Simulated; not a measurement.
Effect of Si → Pt on Si

Take Si (space group Ia-3, No. 206; a = 6.659 Å) as the base.

One thing is altered: full substitution Si → Pt; the structure is relaxed again.

Method: Kohn–Sham DFT with the PBE functional, run with PAW and 420 eV plane waves, without spin-orbit coupling. Γ-centred 10×10×10 mesh, Fermi–Dirac width 0.05 eV.

The density grows by 13.036 g/cm³ to 15.56 g/cm³ and the lattice parameter a increases by 0.273 Å, from 6.659 Å to 6.932 Å. The shortest interatomic distance increases by 0.1245 Å (2.341 Å → 2.465 Å) and the band gap stays zero.

Final structure:

```
CELL_PARAMETERS angstrom
     -3.46577     3.46577     3.46577
      3.46577    -3.46577     3.46577
      3.46577     3.46577    -3.46577
ATOMIC_POSITIONS crystal
  Pt 0.22275 0.22275 0.22275
  Pt 0.50000 0.00000 0.27725
  Pt 0.27725 0.50000 0.00000
  Pt 0.00000 0.27725 0.50000
  Pt 0.77725 0.77725 0.77725
  Pt 0.50000 0.00000 0.72275
  Pt 0.72275 0.50000 0.00000
  Pt 0.00000 0.72275 0.50000
```

Spin-orbit coupling, missing from the scalar runs, can matter with Pt. Stability against distortions was not tested. As relaxed here, Pt is a hypothetical phase, not in the database extracts checked. The final runs are not spin-polarised. Pt lies near a magnetic instability that expansion can trigger; it was not tested. Pt has a high density of states at the Fermi level and may be magnetic at this level. This is not the structure that Si has at room temperature and ambient pressure. A zero or small gap of Si can be the functional's error rather than a property of the material.
